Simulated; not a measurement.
Density of states of InAgSe2 (I-42d, 8 atoms in the cell).

```
InAgSe2
1.0
   -3.03595     3.03595     5.90059
    3.03595    -3.03595     5.90059
    3.03595     3.03595    -5.90059
In Ag Se
2 2 4
Direct
  0.25000   0.75000   0.50000
  0.50000   0.50000   0.00000
  0.00000   0.00000   0.00000
  0.75000   0.25000   0.50000
  0.61885   0.62500   0.49385
  0.37500   0.86885   0.99385
  0.13115   0.12500   0.50615
  0.87500   0.38115   0.00615
```

Method of the run: PBE (plane waves, PAW).

SCF settings: basis.ecutwfc = 420 eV; kpoints.mp_grid.grid = 5 5 5; hamiltonian.xc = pbe; hamiltonian.pseudopotentials = {kind: paw} (the program's default PAW files); scf.occupations.method = cold; scf.occupations.width = 0.05 eV. Keys of the DOS step: output.dos.nscf_kmesh.grid = 10 10 10.

The starting cell comes from a database of computed structures (which also holds hypothetical and non-ambient phases and stackings), without a prior relaxation at this level. Its lattice was rescaled by a random factor within 2.5 % of one. On the k-mesh, filled and empty bands are only about 0.04 eV apart, less than the smearing width. PBE typically underestimates gaps, so this does not show that the compound is a metal.

Total DOS (both spins), as means of the tabulated values in each energy bin; the zero is the program's Fermi level or highest filled level, and the curve is cut to this window:

| E (eV) | states/eV/cell |
|---|---|
| -7.75 | 0.00 |
| -7.25 | 0.00 |
| -6.75 | 0.00 |
| -6.25 | 2.91 |
| -5.75 | 4.17 |
| -5.25 | 0.91 |
| -4.75 | 0.30 |
| -4.25 | 15.1 |
| -3.75 | 15.4 |
| -3.25 | 12.9 |
| -2.75 | 8.22 |
| -2.25 | 5.91 |
| -1.75 | 7.23 |
| -1.25 | 6.49 |
| -0.75 | 5.68 |
| -0.25 | 2.78 |
| 0.25 | 0.01 |
| 0.75 | 0.10 |

Around zero the curve holds about 0.2 states/eV/cell. With a gap narrower than the smearing, this small value is no evidence of metallic states.

Keys are those of the program.
